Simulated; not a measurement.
Consider In2HgTe4 (space group I-4, No. 82; a = 6.231 Å, c = 12.405 Å). Axes: x, y, z lie along a, b, c of the conventional cell.

The values are results of PBEsol (PAW; 420 eV plane waves; no spin-orbit coupling), not measurements.

It is then changed as follows: tensor shear ε_xz = +1.20 % (engineering shear γ = 0.0240), atoms relaxed at fixed cell.

**Question.** Predict the stress tensor and what it implies for the stiffness.

**Answer.** Stress of the strained cell less that of the base (GPa, compression positive):
```
   0.03    0.00   -0.48
   0.00   -0.01    0.00
  -0.48    0.00    0.02
```

Then −Δσ/γ with γ = 2ε = 0.0240 gives relaxed-ion elastic constants: C55 ≈ 20 GPa.

Stability against distortions was not tested.
